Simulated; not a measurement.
## VBiO4: Bi → Ru

Start from VBiO$_{4}$ (space group I4_1/a, No. 88; a = 5.166 Å, c = 11.779 Å).

One thing is altered: full substitution Bi → Ru, then cell and atoms are relaxed.

All numbers come from plane-wave PAW DFT at the PBE level (unnamed code 420 eV), no spin-orbit coupling. Γ-centred 11×11×11 mesh, Fermi–Dirac width 0.05 eV, for the changed cell.

```tsv
quantity	base	changed	shift
density	6.84 g/cm³	6.51 g/cm³	-0.337 g/cm³
space group	I4_1/a (No. 88)	I4_1/amd (No. 141)	–
shortest interatomic distance	1.736 Å	2.069 Å	+0.333 Å
band gap	2.25 eV	zero	–
magnetic state	non-magnetic	ferromagnetic	–
largest site moment	0.00 μB	0.98 μB	+0.98 μB
```

Final structure:

```yaml
crystal:
  lattice:
    - [-2.39808, 2.39808, 4.79314]
    - [2.39808, -2.39808, 4.79314]
    - [2.39808, 2.39808, -4.79314]
  atoms:
    - { symbol: Ru, position: [0.75000, 0.25000, 0.50000] }
    - { symbol: Ru, position: [0.00000, 0.00000, 0.00000] }
    - { symbol: V, position: [0.25000, 0.75000, 0.50000] }
    - { symbol: V, position: [0.50000, 0.50000, 0.00000] }
    - { symbol: O, position: [0.12750, 0.12500, 0.50250] }
    - { symbol: O, position: [0.62250, 0.62500, 0.49750] }
    - { symbol: O, position: [0.87500, 0.87250, 0.49750] }
    - { symbol: O, position: [0.37500, 0.37750, 0.50250] }
    - { symbol: O, position: [0.62250, 0.12500, 0.99750] }
    - { symbol: O, position: [0.12750, 0.62500, 0.00250] }
    - { symbol: O, position: [0.87500, 0.37750, 0.00250] }
    - { symbol: O, position: [0.37500, 0.87250, 0.99750] }
```

Cost of the whole job for the changed cell (relaxation, final SCF and bands): about 11 core-minutes (a rough figure).

The magnetic state is the one reached from the starting moments; the real material's order can differ, and small cells can't hold many antiferromagnetic ones. Spin-orbit coupling, missing from the scalar runs, can matter with Bi. Stability against distortions was not tested. As relaxed here, VRuO4 is a hypothetical phase, not in the database extracts checked. The base is non-magnetic, as expected for closed-shell Bi³⁺ and V⁵⁺. In VRuO4 the 0.98 μB moments sit on V, not on Ru; Ru was started without a moment, so another magnetic solution may exist. No Hubbard U is applied, and correlation can decide whether such a compound is a metal. Spin-polarised in the final run: VRuO4; the other runs are not.
